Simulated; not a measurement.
TlBr (Pm-3m) under hydrostatic pressure: band gap by r2SCAN+D4 with spin-orbit coupling, rigid bands (plane waves, PAW). The unloaded cell, whose axes the loads refer to:

```yaml
crystal:
  lattice:
    - [3.99142, 0.00000, 0.00000]
    - [0.00000, 3.99142, 0.00000]
    - [0.00000, 0.00000, 3.99142]
  atoms:
    - { symbol: Tl, position: [0.00000, 0.00000, 0.00000] }
    - { symbol: Br, position: [0.50000, 0.50000, 0.50000] }
```

| hydrostatic pressure (GPa) | volume per atom (Å³) | band gap (eV) |
|---|---|---|
| -2 | 35.42 | 2.01 |
| 0 | 31.79 | 1.62 |
| 2 | 29.36 | 1.24 |
| 5 | 27.34 | 0.85 |
| 10 | 25.13 | ? |

Problem. Fit a straight line to band gap against the load over the rows given, and predict the row at 10 GPa.

Solution. The means are x̄ = 1.250 GPa and ȳ = 1.4300; Σ(x − x̄)(y − ȳ) = -4.440 and Σ(x − x̄)² = 26.75, so the slope is -166 meV per GPa, and the rows given lie within 66 meV of the line. At 10 GPa the line gives -0.02 eV; the calculation gives 0.30 eV, 110 % from it, so the trend bends or changes character over this range.

Problem. With all rows, what volume deformation potential dE_g/d ln V follows?

Solution. A line through E_g against ln V has the slope 5.0 eV, so the gap narrows under compression.

 Stresses and pressures are the targets of the relaxation. Gaps are resolved to about 0.01 eV. The structure type is held at every load. Geometry: cell and atoms relaxed with r2SCAN+D4.
